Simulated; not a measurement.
# KBr: pressure series

The parent structure is KBr in the rock salt structure (space group Fm-3m, No. 225; a = 6.705 Å).

Cell and atoms are relaxed at each pressure.

The values are results of PBE, no spin-orbit coupling, not measurements.

| variant | volume per atom | electron mass |
|---|---|---|
| base | 37.69 Å³ | 0.39 mₑ (at Γ) |
| pressure −2 GPa | (withheld) | 0.45 mₑ (at Γ) |
| pressure −1 GPa | 41.31 Å³ | 0.41 mₑ (at Γ) |
| pressure 0.3 GPa | 36.88 Å³ | 0.38 mₑ (at Γ) |
| pressure 0.7 GPa | 35.95 Å³ | 0.38 mₑ (at Γ) |
| pressure 1.5 GPa | (withheld) | 0.37 mₑ (at Γ) |
| pressure 3 GPa | 32.31 Å³ | (withheld) |
| pressure 5 GPa | 30.27 Å³ | 0.35 mₑ (at Γ) |
| pressure 7.5 GPa | 28.42 Å³ | 0.33 mₑ (at Γ) |
| pressure 10 GPa | 27.02 Å³ | 1.2 mₑ along k, 0.40 mₑ across (at X) |

What belongs in the blanks?


- pressure −2 GPa, volume per atom: 51.03 Å³
- pressure 1.5 GPa, volume per atom: 34.45 Å³
- pressure 3 GPa, electron mass: 0.36 mₑ (at Γ)

The levels and masses belong to the bands next to the band gap. Load acts through the strain it causes; cell and atoms are relaxed under it. Masses are band curvatures over ±0.01 Å⁻¹ around the edge. Along k means along the line from Γ to the band edge. Stability against distortions was not tested. All rows keep the rock salt structure. Real KBr goes over to the CsCl structure within this pressure range, so the rows at 3 GPa and above describe a hypothetical compressed rock salt phase.
